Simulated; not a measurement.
## Carrier doping in BAsO4

The parent structure is BAsO4 (space group I-4, No. 82; a = 4.5107 Å, c = 6.7987 Å).

Carriers are added at fixed cell with a uniform background, and the atoms are relaxed at each doping, so the gaps include the shift of the atoms; the Fermi–Dirac width is that of 300 K.

All numbers come from plane-wave PAW DFT at the PBEsol level (unnamed code 420 eV), no SOC, without spin polarisation (magnetic order of the carriers was not tried).

Notes on the quantities. Fermi level from band edge: Fermi level relative to the doped band's edge (positive inside the band; to 0.05 eV).

```json
[
 {"variant": "undoped", "gap between the host's bands": "4.59 eV", "Fermi level from band edge": "–", "gap character": "indirect, N → Γ"},
 {"variant": "electrons 2.0×10^21 cm⁻³", "gap between the host's bands": "4.35 eV", "Fermi level from band edge": "+0.60 eV", "gap character": "indirect, N → Γ"},
 {"variant": "electrons 3.0×10^21 cm⁻³", "gap between the host's bands": "4.23 eV", "Fermi level from band edge": "+0.70 eV", "gap character": "indirect, N → Γ"},
 {"variant": "electrons 5.0×10^21 cm⁻³", "gap between the host's bands": "(withheld)", "Fermi level from band edge": "(withheld)", "gap character": "(withheld)"},
 {"variant": "electrons 1.0×10^22 cm⁻³", "gap between the host's bands": "3.26 eV", "Fermi level from band edge": "+0.85 eV", "gap character": "indirect, S → Γ"},
 {"variant": "holes 2.0×10^21 cm⁻³", "gap between the host's bands": "4.61 eV", "Fermi level from band edge": "+0.05 eV", "gap character": "indirect, N → Γ"},
 {"variant": "holes 3.0×10^21 cm⁻³", "gap between the host's bands": "4.62 eV", "Fermi level from band edge": "+0.05 eV", "gap character": "indirect, N → Γ"},
 {"variant": "holes 5.0×10^21 cm⁻³", "gap between the host's bands": "4.62 eV", "Fermi level from band edge": "+0.10 eV", "gap character": "indirect, N → Γ"},
 {"variant": "holes 1.0×10^22 cm⁻³", "gap between the host's bands": "4.62 eV", "Fermi level from band edge": "+0.10 eV", "gap character": "indirect, N → Γ"}
]
```

### Question
Complete the table.

### Answer

- electrons 5.0×10^21 cm⁻³, gap between the host's bands: 3.96 eV
- electrons 5.0×10^21 cm⁻³, Fermi level from band edge: +0.80 eV
- electrons 5.0×10^21 cm⁻³, gap character: indirect, M → Γ

Carriers are added with a uniform compensating background; total energy and stress of such cells depend on the potential's zero and are not compared; many-body gap narrowing is missing at this level. Stability against distortions was not tested.
